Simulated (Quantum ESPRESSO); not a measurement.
**A self-consistent single point of LiF (Fm-3m, 2 atoms in the cell) with Quantum ESPRESSO**

Computed with PBE, SSSP 1.1.2 efficiency (PBE) pseudopotentials (plane waves; Quantum ESPRESSO).

Input:

```fortran
&CONTROL
    calculation = 'scf'
    prefix = 'scf'
    outdir = './out'
    pseudo_dir = './'
    verbosity = 'high'
    tprnfor = .true.
    tstress = .true.
/
&SYSTEM
    ibrav = 0
    nat = 2
    ntyp = 2
    ecutwfc = 40
    ecutrho = 320
    occupations = 'fixed'
    nbnd = 7
/
&ELECTRONS
    conv_thr = 1.0e-11
    mixing_beta = 0.5
/
ATOMIC_SPECIES
Li     6.9400  li_pbe_v1.4.uspp.F.UPF
F     18.9984  f_pbe_v1.4.uspp.F.UPF
CELL_PARAMETERS {angstrom}
   0.000000000     2.018031000     2.018031000
   2.018031000     0.000000000     2.018031000
   2.018031000     2.018031000     0.000000000
ATOMIC_POSITIONS {crystal}
Li    0.000000000    0.000000000    0.000000000
F     0.500000000    0.500000000    0.500000000
K_POINTS {automatic}
9 9 9  0 0 0
```

Log, with long lists cut:

```
     Message from routine setup:
     using ibrav=0 with symmetry is DISCOURAGED, use correct ibrav instead
     G-vector sticks info
     --------------------
     sticks:   dense  smooth     PW     G-vecs:    dense   smooth      PW
     Sum         649     313    109                10777     3767     749

     bravais-lattice index     =            0
     lattice parameter (alat)  =       5.3931  a.u.
     unit-cell volume          =     110.9201 (a.u.)^3
     number of atoms/cell      =            2
     number of atomic types    =            2
     number of electrons       =        10.00
     number of Kohn-Sham states=            7
     kinetic-energy cutoff     =      40.0000  Ry
     charge density cutoff     =     320.0000  Ry
     scf convergence threshold =      1.0E-11
     mixing beta               =       0.5000
     number of iterations used =            8  plain     mixing
     Exchange-correlation=  SLA  PW   PBX  PBC
                           (   1   4   3   4   0   0   0)

     crystal axes: (cart. coord. in units of alat)
               a(1) = (   0.000000   0.707107   0.707107 )
               a(2) = (   0.707107   0.000000   0.707107 )
               a(3) = (   0.707107   0.707107   0.000000 )

     reciprocal axes: (cart. coord. in units 2 pi/alat)
               b(1) = ( -0.707107  0.707107  0.707107 )
               b(2) = (  0.707107 -0.707107  0.707107 )
               b(3) = (  0.707107  0.707107 -0.707107 )

     ./li_pbe_v1.4.uspp.F.UPF
     Pseudo is Ultrasoft, Zval =  3.0
     Using radial grid of  751 points,  5 beta functions with:
     Q(r) pseudized with 10 coefficients,  rinner =    1.150   1.150   1.150

     ./f_pbe_v1.4.uspp.F.UPF
     Pseudo is Ultrasoft, Zval =  7.0
     Using radial grid of  799 points,  4 beta functions with:
     Q(r) pseudized with  8 coefficients,  rinner =    0.950   0.950   0.950

     atomic species   valence    mass     pseudopotential
     Li                3.00     6.94000     Li( 1.00)
     F                 7.00    18.99840     F ( 1.00)

     48 Sym. Ops., with inversion, found

   Cartesian axes

     site n.     atom                  positions (alat units)
         1        Li     tau(   1) = (   0.0000000   0.0000000   0.0000000  )
         2        F      tau(   2) = (   0.7071068   0.7071068   0.7071068  )

   Crystallographic axes

     site n.     atom                  positions (cryst. coord.)
         1        Li     tau(   1) = (  0.0000000  0.0000000  0.0000000  )
         2        F      tau(   2) = (  0.5000000  0.5000000  0.5000000  )

     number of k points=    35
                       cart. coord. in units 2pi/alat
        k(    1) = (   0.0000000   0.0000000   0.0000000), wk =   0.0027435
        k(    2) = (   0.0785674   0.0785674  -0.0785674), wk =   0.0219479
        k(    3) = (   0.1571348   0.1571348  -0.1571348), wk =   0.0219479
   [... 32 lines left out ...]

     Dense  grid:    10777 G-vectors     FFT dimensions: (  32,  32,  32)

     Smooth grid:     3767 G-vectors     FFT dimensions: (  24,  24,  24)

     Initial potential from superposition of free atoms

     starting charge       9.5493, renormalised to      10.0000

     Self-consistent Calculation

     iteration #  1     ecut=    40.00 Ry     beta= 0.50
     Davidson diagonalization with overlap

---- Real-time Memory Report at c_bands before calling an iterative solver
            54 MiB given to the printing process from OS
            18 MiB allocation reported by mallinfo(arena+hblkhd)
------------------
     ethr =  1.00E-02,  avg # of iterations =  3.2

     Threshold (ethr) on eigenvalues was too large:
     Diagonalizing with lowered threshold

     Davidson diagonalization with overlap

---- Real-time Memory Report at c_bands before calling an iterative solver
            58 MiB given to the printing process from OS
            22 MiB allocation reported by mallinfo(arena+hblkhd)
------------------
     ethr =  2.87E-04,  avg # of iterations =  1.9

     total energy              =     -63.36291354 Ry
     estimated scf accuracy    <       0.03096638 Ry

     iteration #  2     ecut=    40.00 Ry     beta= 0.50
     Davidson diagonalization with overlap

---- Real-time Memory Report at c_bands before calling an iterative solver
            58 MiB given to the printing process from OS
            22 MiB allocation reported by mallinfo(arena+hblkhd)
------------------
     ethr =  3.10E-04,  avg # of iterations =  2.0

     total energy              =     -63.36434484 Ry
     estimated scf accuracy    <       0.00482310 Ry

     iteration #  3     ecut=    40.00 Ry     beta= 0.50
     Davidson diagonalization with overlap

---- Real-time Memory Report at c_bands before calling an iterative solver
            59 MiB given to the printing process from OS
            22 MiB allocation reported by mallinfo(arena+hblkhd)
------------------
     ethr =  4.82E-05,  avg # of iterations =  2.0

     total energy              =     -63.36458613 Ry
     estimated scf accuracy    <       0.00080922 Ry

   [... 7 blocks of this kind left out ...]

     iteration # 11     ecut=    40.00 Ry     beta= 0.50
     Davidson diagonalization with overlap

---- Real-time Memory Report at c_bands before calling an iterative solver
            60 MiB given to the printing process from OS
            23 MiB allocation reported by mallinfo(arena+hblkhd)
------------------
     ethr =  5.61E-13,  avg # of iterations =  3.6

     total energy              =     -63.36473282 Ry
     estimated scf accuracy    <          4.3E-11 Ry

     iteration # 12     ecut=    40.00 Ry     beta= 0.50
     Davidson diagonalization with overlap

---- Real-time Memory Report at c_bands before calling an iterative solver
            60 MiB given to the printing process from OS
            23 MiB allocation reported by mallinfo(arena+hblkhd)
------------------
     ethr =  4.32E-13,  avg # of iterations =  2.0

     End of self-consistent calculation

          k = 0.0000 0.0000 0.0000 (   459 PWs)   bands (ev):

   -40.0656 -19.1321   0.8214   0.8214   0.8214   9.8331  24.6902

     occupation numbers
     1.0000   1.0000   1.0000   1.0000   1.0000   0.0000   0.0000

          k = 0.0786 0.0786-0.0786 (   495 PWs)   bands (ev):

   -40.0590 -19.0855   0.4717   0.7927   0.7927  10.1900  21.7405

     occupation numbers
     1.0000   1.0000   1.0000   1.0000   1.0000   0.0000   0.0000

   [... 33 blocks of this kind left out ...]

     highest occupied, lowest unoccupied level (ev):     0.8214    9.8331

!    total energy              =     -63.36473282 Ry
     estimated scf accuracy    <          3.3E-12 Ry

     The total energy is the sum of the following terms:
     one-electron contribution =     -27.11199566 Ry
     hartree contribution      =      17.54709904 Ry
     xc contribution           =     -12.93335337 Ry
     ewald contribution        =     -40.86648282 Ry

     convergence has been achieved in  12 iterations

     Forces acting on atoms (cartesian axes, Ry/au):

     atom    1 type  1   force =    -0.00000000   -0.00000000    0.00000000
     atom    2 type  2   force =     0.00000000    0.00000000   -0.00000000

     Total force =     0.000000     Total SCF correction =     0.000000

          total   stress  (Ry/bohr**3)                   (kbar)     P=       11.23
   0.00007631  -0.00000000   0.00000000           11.23       -0.00        0.00
  -0.00000000   0.00007631   0.00000000           -0.00       11.23        0.00
   0.00000000   0.00000000   0.00007631            0.00        0.00       11.23

   JOB DONE.
```

The run converged in 12 iterations.

The starting cell comes from a database of computed structures (which also holds hypothetical and non-ambient phases and stackings), without a prior relaxation at this level. Its lattice was rescaled by a random factor within 2.5 % of one.
